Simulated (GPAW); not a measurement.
**Convergence study of the k-point mesh for CdTe (R3m, 2 atoms in the cell)**

```
CELL_PARAMETERS angstrom
      0.00000     3.24972     3.24972
      3.24972     0.00000     3.24972
      3.24972     3.24972     0.00000
ATOMIC_POSITIONS crystal
  Cd 0.00444 0.00444 0.00444
  Te 0.25000 0.25000 0.25000
```

Method: PBE, GPAW PAW datasets PBE (gpaw-data 1.0.1) (plane waves; GPAW).

Base settings: mode = pw; ecut = 600 eV; xc = PBE; kpts = 4 4 4; mesh shift (steps) = 0 0 0; occupations.name = fermi-dirac; occupations.width = 0.05 eV; nbands = -6; convergence.density = 1e-05 e/electron; convergence.bands = -4.

The second cell is the first with its lattice scaled by 0.98.

Only quantities that move along the ladder and can be compared are tabulated.

The count of work is k-points × plane waves × bands × iterations; it is no time. Core times come from one kind of shared machine, to one figure; runs under 30 s give none.

The starting cell has typed, rounded lattice constants, without a prior relaxation at this level. Its lattice was rescaled by up to half a per cent. One atom was moved a little off its site on purpose. Spin-orbit coupling is off.

| kpts | free energy less the last step's (meV/atom) | energy of the compressed cell less the first (meV/atom) | pressure (GPa) | gap on the mesh (eV) | count of work / last | core time / last (rough) |
|---|---|---|---|---|---|---|
| 2 2 2 | 627.49 | 90.12 | 5.43 | 0.596 | 0.0075 | – |
| 3 3 3 | 123.34 | 52.96 | 2.67 | 0.687 | 0.012 | – |
| 4 4 4 | 31.05 | 44.67 | 2.06 | 0.712 | 0.022 | – |
| 5 5 5 | 9.22 | 42.45 | 1.90 | 0.720 | 0.042 | 0.07 |
| 6 6 6 | 3.12 | 41.82 | 1.85 | 0.723 | 0.070 | 0.09 |
| 7 7 7 | 1.18 | 41.63 | 1.84 | 0.724 | 0.074 | 0.1 |
| 9 9 9 | 0.22 | 41.56 | 1.84 | 0.725 | 0.14 | 0.2 |
| 11 11 11 | 0.05 | 41.56 | 1.84 | 0.725 | 0.25 | 0.3 |
| 13 13 13 | 0.02 | 41.56 | 1.84 | 0.725 | 0.39 | 0.3 |
| 15 15 15 | 0.00 | 41.56 | 1.84 | 0.725 | 0.51 | 0.6 |
| 19 19 19 | 0.00 | 41.56 | 1.84 | 0.725 | 1.0 | 1 |

Coarsest kpts that holds the pressure within 0.1 GPa of the last step, with all finer ones: 5 5 5, at 0.042 of the last step's count of work and about 0.07 of the last step's time; the step before is off by 0.22 GPa.

Coarsest kpts that holds the free energy within 5 meV/atom of the last step, with all finer ones: 6 6 6, at 0.070 of the last step's count of work and about 0.09 of the last step's time; the step before is off by 9.2 meV/atom.

The energy difference between the two cells stays within 1 meV/atom of the last step's from 5 5 5 on, the total only from 9 9 9 on: much of the error is common to both cells and cancels.
